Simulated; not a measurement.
Consider MgTe in the zinc blende structure (space group F-43m, No. 216; a = 6.439 Å). Axes: x, y, z lie along the cube axes.

The values are results of DFT with PBEsol, PAW potentials and a 420 eV plane-wave cutoff, scalar-relativistic without spin-orbit coupling, not measurements.

Strains are applied to the cell and any free atomic positions relax.

One change was made to it. Results:

```tsv
quantity	base	after
energy relative to the base (free energy F)	0 meV/atom	+1.9 meV/atom
band gap	2.35 eV	2.40 eV
valence-band top at Γ (three highest levels, from the VBM)	0.00, 0.00, 0.00 eV	0.00, -0.05, -0.05 eV
```

Problem. Which of these changes matches the shifts?
A) uniaxial strain ε_zz = +3.00 %
B) uniaxial strain ε_zz = −0.50 %
C) uniaxial strain ε_zz = +1.00 %
D) uniaxial strain ε_zz = +2.50 %
E) uniaxial strain ε_zz = −2.00 %

Solution. E, uniaxial strain ε_zz = −2.00 %. For comparison, the valence-band top at Γ in the other runs: uniaxial strain ε_zz = +2.50 % gives 0.00, 0.00, -0.07 eV; uniaxial strain ε_zz = −0.50 % gives 0.00, -0.01, -0.01 eV; uniaxial strain ε_zz = +3.00 % gives 0.00, 0.00, -0.09 eV; uniaxial strain ε_zz = +1.00 % gives 0.00, 0.00, -0.03 eV.

With Te present, leaving out spin-orbit coupling can change the band edges. Gaps are read on the SCF mesh and a high-symmetry path. No phonon test of stability was made.
